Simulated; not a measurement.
Start of a relaxation of Ba(Zr,Sn)S3 alloy cell Ba2SnZrS6 (GdFeO3-type perovskite start), prepared with a machine-learned potential:

```xyz
20
Lattice="0.0000 0.0000 7.1203 7.2043 -0.0150 0.0000 -0.0211 10.1193 0.0000" Properties=species:S:1:pos:R:3 pbc="T T T"
Ba     0.3918     2.5599     0.0915
Ba     6.7914     7.5444     7.0288
Ba     3.1893     7.5519     3.6517
Ba     3.9939     2.5524     3.4686
Zr     0.0000     0.0000     3.5602
Zr     3.6021    -0.0075     0.0000
Sn     3.5916     5.0522     0.0000
Sn    -0.0105     5.0597     3.5602
S      7.1133     2.4786     4.1049
S      0.0699     7.6257     3.0154
S      3.6720     7.6182     0.5447
S      3.5112     2.4861     6.5756
S      1.4879     9.7476     5.6362
S      5.6953     0.3567     1.4841
S      2.0931     0.3642     2.0760
S      5.0901     9.7401     5.0443
S      5.0537     5.4580     4.9834
S      2.1295     4.6464     2.1370
S      5.7316     4.6389     1.4232
S      1.4516     5.4654     5.6971
```

All values below come from PBE (plane waves to 420 eV, PAW). Spin–orbit coupling is left out. Its k-point mesh 3×3×2, Fermi–Dirac width 0.01 eV.

Held fixed: nothing of the cell; free forces relaxed under 0.03 eV/Å.

Task: What does it relax into, and how much energy is released?

Result: The energy falls by 0.126 eV, and the end has space group P2_1/c, which the start had and the run cannot lower.

```xyz
20
Lattice="0.0000 0.0000 7.0497 7.1951 -0.0849 0.0000 -0.1193 10.0912 0.0000" Properties=species:S:1:pos:R:3 pbc="T T T"
Ba     0.4180     2.4642     0.1058
Ba     6.6578     7.5421     6.9439
Ba     3.0603     7.5845     3.6306
Ba     4.0156     2.4218     3.4191
Zr     0.0000     0.0000     3.5248
Zr     3.5976    -0.0424     0.0000
Sn     3.5379     5.0032     0.0000
Sn    -0.0596     5.0456     3.5248
S      7.1477     2.4191     4.0463
S     -0.0719     7.5872     3.0034
S      3.5257     7.5448     0.5214
S      3.5502     2.4615     6.5283
S      1.3957     9.7534     5.5604
S      5.6801     0.2529     1.4893
S      2.0825     0.2954     2.0355
S      4.9933     9.7109     5.0142
S      4.9688     5.4477     4.9412
S      2.1070     4.5586     2.1085
S      5.7046     4.5162     1.4163
S      1.3712     5.4901     5.6334
```
